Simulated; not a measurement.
## Element substitutions in Na2S

Consider Na₂S in a collapsed variant of the anti-CdI2 type structure (space group P-3m1, No. 164; a = 4.2966 Å, c = 4.0641 Å): the sites are those of anti-CdI2, but c shrank so much on relaxation that no open gap is left between the layers.

Each row replaces one element on all its sites; cell and atoms are relaxed.

The values are results of DFT with PBEsol-D3(BJ), PAW potentials and a 420 eV plane-wave cutoff, no spin-orbit coupling, not measurements.

Notes on the quantities. electron mass: principal values.

```csv
case,c/a ratio,electron mass,lattice parameter a,smallest direct gap
base,0.946,"0.19, 0.26, 0.26 mₑ",429.7 pm,1.70 eV
Na → Rb,0.958,"0.28, 0.28, 0.32 mₑ",495.4 pm,2.27 eV
S → Se,(withheld),(withheld),447.2 pm,(withheld)
Na → Cs,1.029,"0.30, 0.30, 0.35 mₑ",516.0 pm,2.27 eV
S → Te,0.895,"0.12, 0.17, 0.17 mₑ",477.7 pm,1.08 eV
```

Problem. Some entries are withheld; estimate them.

Solution. 
- S → Se, c/a ratio: 0.920
- S → Se, electron mass: 0.14, 0.19, 0.19 mₑ
- S → Se, smallest direct gap: 1.19 eV

With Te present, leaving out spin-orbit coupling can shift gaps and masses markedly. Effective masses come from finite differences of ±0.01 Å⁻¹. A substituted structure can be a hypothetical phase: it was relaxed in the symmetry of its start and not tested for stability. The base is a generated model structure; Na2S need not exist in this form.
